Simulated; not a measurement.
A computed series for CaF2: response to strain

Take CaF₂ in the fluorite structure (space group Fm-3m, No. 225; a = 5.511 Å) as the base. Axes: x, y, z lie along the cube axes.

Strains are applied to the cell and any free atomic positions relax; under biaxial strain the out-of-plane vector relaxes too; under stress the whole cell relaxes.

Levels (PAW): PBE (420 eV, no spin-orbit coupling); r2SCAN (500 eV, no SOC).

The base cell above is that of PBE; each level relaxes its own structures.

Notes on the quantities. energy relative to the base: free energy F.

```tsv
case	energy relative to the base, PBE	energy relative to the base, r2SCAN
biaxial strain −0.23 %, plane normal [001], relaxed out of plane	+0.1 meV/atom	+0.1 meV/atom
isotropic strain −5.15 %	+97 meV/atom	(withheld)
uniaxial stress, 2 GPa tension along z	+1.3 meV/atom	+1.1 meV/atom
tensor shear ε_xz = −0.37 %	+0.1 meV/atom	(withheld)
strain tensor (xx, yy, zz, yz, xz, xy) = (+0.17, +1.23, +0.06, +0.59, +1.05, +0.80) %	+2.0 meV/atom	+2.3 meV/atom
```

Problem. What belongs in the blanks?

Solution. 
- isotropic strain −5.15 %, energy relative to the base, r2SCAN: +108 meV/atom
- tensor shear ε_xz = −0.37 %, energy relative to the base, r2SCAN: +0.1 meV/atom

The two levels differ by at most about 11 meV/atom. They put the cases in the same order.

Stability under load was not tested beyond the relaxation.
